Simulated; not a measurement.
# fcc Al (1 1 1) on wurtzite GaN (0 0 1), 1 C added to 3 surface sites at each interface (film strained to the substrate, faces as cut)

A periodic stack without vacuum, fcc Al (1 1 1) on wurtzite GaN (0 0 1), 1 C added to 3 surface sites at each interface (film strained to the substrate, faces as cut): substrate slab Ga18N18, film Al16C2, surface cells [[-1, 1], [-1, -2]] and [[0, -2], [2, 0]], film strained by -2.5 and -2.5 %, faces Ga/N and Al/Al as cut (like faces can put a slab off its formula).

The start was prepared with a machine-learned potential, and the result is one local minimum, with the in-plane cell held and forces under 0.04 eV/Å; the film can end far from its bulk form.

Level of theory: PBE (plane waves to 420 eV, PAW). Spin–orbit coupling is left out; the runs are not spin-polarised; PBE gaps are too small against experiment. Its k-point mesh 6×6×1, Fermi–Dirac width 0.05 eV.

- interface area = 26.9 Å²
- period = 26.81 Å
- gaps between the outermost planes at the two interfaces = 0.07 and 0.82 Å
- Al–N contacts across the interfaces within 1.22 times the sum of covalent radii = 6, mean 1.95 Å
- Al–Ga contacts across the interfaces within 1.22 times the sum of covalent radii = 5, mean 2.79 Å
- C–Ga contacts across the interfaces within 1.22 times the sum of covalent radii = 3, mean 2.11 Å
- C–N contacts across the interfaces within 1.22 times the sum of covalent radii = 2, mean 1.36 Å
- estimate of the barrier = withheld, since the two interfaces are unlike
- slope of the mean potential energy in the substrate = -2.5 MV/cm × e

```xyz
54
Lattice="5.5743 0.0001 0.0517 -2.7872 4.8277 -0.0351 1.1878 -1.9344 26.8283" Properties=species:S:1:pos:R:3 pbc="T T T"
Ga    -1.0340     1.6987     0.4386
Ga     2.0303     0.4711     0.4878
Ga     2.1062     3.3895     0.4425
Ga     1.0477     1.8681     3.0799
Ga     3.8391     0.2493     3.1220
Ga    -1.7272     3.4742     3.0582
N     -0.8068     1.8577     2.4290
N      1.9812     0.2532     2.4845
N      2.0010     3.4741     2.4489
N      1.0295     1.8684     5.0636
N      3.8198     0.2553     5.1018
N     -1.7532     3.4739     5.0472
Ga    -0.8292     1.8657     5.6938
Ga     1.9540     0.2620     5.7215
Ga     1.9535     3.4738     5.7111
Ga     1.0029     1.8801     8.3480
Ga     3.7954     0.2589     8.3608
Ga    -1.7933     3.4772     8.2815
N     -0.8452     1.8674     7.6762
N      1.9366     0.2673     7.7104
N      1.9311     3.4776     7.6884
N      0.9856     1.8900    10.3456
N      3.7819     0.2610    10.3451
N     -1.8206     3.4760    10.2495
Ga    -0.9037     1.8953    10.9340
Ga     1.9027     0.2339    10.9209
Ga     1.9312     3.5038    11.0036
Ga     0.9522     1.8471    13.3944
Ga     3.6780     0.3103    13.5576
Ga    -1.7791     3.5126    13.7619
N     -0.9347     1.9130    12.9103
N      1.8738     0.2102    12.8628
N      1.9211     3.5211    13.0508
N      0.8946     1.4555    15.2649
N      3.2434     0.7480    15.4816
N     -1.3762     3.3777    15.8280
Al     4.7647     1.6318    16.2772
Al     1.4088     1.7045    17.8040
Al     5.7492    -0.9334    17.3247
Al     2.9349    -0.6809    16.8650
Al     1.9108    -0.2949    19.5725
Al     4.6405    -0.2348    19.9611
Al     0.3650     2.1554    20.1468
Al     3.2445     2.2081    19.6998
Al     4.5039    -1.8473    22.3403
Al     1.6353    -1.8298    22.2978
Al     3.0413     0.5876    22.1022
Al     0.3176     0.5683    22.4572
Al     4.3758     1.4092    24.6457
Al     1.4922     1.3471    25.3099
Al     5.7235    -1.1305    24.7469
Al     2.9733    -0.8962    24.4961
C      2.0110     1.2242    15.9307
C     -0.2905     1.6445    26.4161
```
